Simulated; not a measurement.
The reference is Al$_{2}$Cu (space group I4/mcm, No. 140; a = 6.059 Å, c = 4.874 Å). Axes: x, y, z lie along a, b, c of the conventional cell.

Level of theory: PBE (plane waves to 420 eV, PAW, no SOC), earlier PAW set.

For the base:

Shortest interatomic distance: 2.437 Å
Pressure: 0.0 GPa

Now apply this change: strain tensor (xx, yy, zz, yz, xz, xy) = (+0.64, +0.67, −1.39, +0.24, −0.13, +0.80) %, atoms relaxed at fixed cell.

Estimate the effect on the shortest interatomic distance, energy relative to the base and pressure.

The shortest interatomic distance shrinks by 0.034 Å (2.437 Å → 2.403 Å); the energy rises by 2.1 meV/atom; the pressure (mean of the normal stresses, compression positive) stays essentially unchanged (0.0 GPa against 0.1 GPa).

Without a gap, meshes like the base's 12×12×12 leave anisotropic stresses uncertain by several tenths of a GPa, and small strain energies with them. Whether these cells are dynamically stable was not tested. The final runs are not spin-polarised.

The program is a quantum-chemistry and plane-wave code.
